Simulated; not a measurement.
Start from an 8-atom supercell of CdSe in the zinc blende structure (space group F-43m, No. 216) at its relaxed geometry.

```yaml
crystal:
  lattice:
    - [-6.19627, 0.00000, 0.00000]
    - [0.00000, 0.00000, 6.19627]
    - [0.00000, 6.19627, 0.00000]
  atoms:
    - { symbol: Se, position: [0.25000, 0.75000, 0.75000] }
    - { symbol: Se, position: [0.75000, 0.75000, 0.25000] }
    - { symbol: Se, position: [0.75000, 0.25000, 0.75000] }
    - { symbol: Se, position: [0.25000, 0.25000, 0.25000] }
    - { symbol: Cd, position: [0.00000, 0.00000, 0.00000] }
    - { symbol: Cd, position: [0.50000, 0.00000, 0.50000] }
    - { symbol: Cd, position: [0.50000, 0.50000, 0.00000] }
    - { symbol: Cd, position: [0.00000, 0.50000, 0.50000] }
```

All numbers come from an electronic-structure code, PBE, PAW, cutoff 420 eV, no spin-orbit coupling.

One neutral defect a cell, atoms relaxed at fixed cell.

One change was made to it. Results:

| quantity | base | after |
|---|---|---|
| largest displacement of a host atom from its site in the perfect cell | – | 1.20 Å |
| pressure | 0.0 GPa | -1.2 GPa |

Q: What was done to the base?
(A) Se vacancy
(B) Se interstitial (started 2.68 Å from the nearest host atom)
(C) Cd interstitial (started 2.68 Å from the nearest host atom)
(D) Sn on a Cd site, symmetric start

A: A, Se vacancy. For comparison, the largest displacement of a host atom from its site in the perfect cell in the other runs: Se interstitial (started 2.68 Å from the nearest host atom) gives 1.39 Å; Sn on a Cd site, symmetric start gives 0.14 Å; Cd interstitial (started 2.68 Å from the nearest host atom) gives 0.13 Å.

The cell is small, so the values are those of an ordered compound at a high defect concentration; dilute-limit values will differ. A case with no gap was solved on a k-mesh chosen for an insulator, which is coarse for it. Defects with a symmetric start kept the site's symmetry and may sit on a saddle; the others started slightly shaken. Starting moments died away, wholly or in part, for Se vacancy, Se interstitial (started 2.68 Å from the nearest host atom), Sn on a Cd site and Cd interstitial (started 2.68 Å from the nearest host atom); another magnetic solution may exist.
